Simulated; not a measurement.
## Se, response to strain

Take Se (space group P3_121, No. 152; a = 4.5345 Å, c = 5.0415 Å; made of chains) as the base. Axes: x lies along a and z along c of the hexagonal cell.

Strains are applied to the cell and any free atomic positions relax; under biaxial strain the out-of-plane vector relaxes too.

Level of theory: PBE (plane waves to 420 eV, PAW, without spin-orbit coupling).

Notes on the quantities. energy relative to the base: free energy F.

| case | energy relative to the base | smallest direct gap | band gap |
|---|---|---|---|
| base | 0 meV/atom | 1.24 eV | 1.04 eV |
| biaxial strain −0.57 %, plane normal [001], relaxed out of plane | – | 1.20 eV | 1.01 eV |
| biaxial strain +0.95 %, plane normal [001], relaxed out of plane | – | 1.29 eV | 1.09 eV |
| isotropic strain −1.42 % | +2.4 meV/atom | [?] | 1.09 eV |
| isotropic strain +0.51 % | [?] | 1.20 eV | 1.02 eV |
| isotropic strain +0.71 % | +0.6 meV/atom | 1.19 eV | 1.01 eV |
| isotropic strain +5.55 % | +31 meV/atom | 0.86 eV | 0.72 eV |
| tensor shear ε_xy = −0.91 % | +0.1 meV/atom | [?] | 1.27 eV |
| tensor shear ε_yz = −3.70 % | +5.3 meV/atom | 1.19 eV | 0.94 eV |

Task: What belongs in the blanks?

Result: 
- isotropic strain −1.42 %, smallest direct gap: 1.32 eV
- isotropic strain +0.51 %, energy relative to the base: +0.3 meV/atom
- tensor shear ε_xy = −0.91 %, smallest direct gap: 1.39 eV

Whether these cells are dynamically stable was not tested. No dispersion term is included, though the crystal is made of layers, chains or molecules, so its spacings can come out too wide.

The program is a quantum-chemistry and plane-wave code.
